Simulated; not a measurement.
The parent structure is ZrC in the rock salt structure (space group Fm-3m, No. 225; a = 4.669 Å; relaxed with 0.1 eV smearing). Axes: x, y, z lie along the cube axes.

Level of theory: PBEsol (PAW, no spin-orbit coupling).

Base values:

| Property | Value |
|---|---|
| Shortest interatomic distance | 2.335 Å |

Modification: biaxial strain −3.00 %, plane normal [001], relaxed out of plane (Cartesian); in-plane vectors clamped, the third vector and the atoms free.

**Question.** How does this affect the ratio −ε⊥/ε∥?

**Answer.** The ratio −ε⊥/ε∥ is 0.44.

Whether these cells are dynamically stable was not tested. The final runs are not spin-polarised.
